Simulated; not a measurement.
Functionals compared on a constructed model of the (111) surface of fcc Ag, a pseudomorphic layer of Rh in the host's stacking (bottom of the slab: a bare face, its two planes held), in the program (plane waves, PAW). The structure was relaxed with PBE; the other rows are single points on it. Cutoff 420 eV (500 eV for r2SCAN).

Model: 7-atom slab, 14.4 Å thick at the start with caps and adatoms, 15x15x1 mesh, Fermi-Dirac 0.1 eV, dipole correction, 2 atoms held, the rest relaxed; symmetry of the start imposed; no spin, no spin-orbit, no U. In PBE it is, or lies within 0.01 eV a 1x1 cell of, the lowest of the 2 structures of its composition computed so far; subsurface sites and larger cells were not tried. These notes are the PBE run's.

```csv
functional,work function of the top face (eV),rough cost of the single point
PBE,5.35,–
RPBE,5.17,around 21 core-seconds (rough)
r2SCAN,5.37,roughly 50 core-seconds
```

The program is an electronic-structure code.
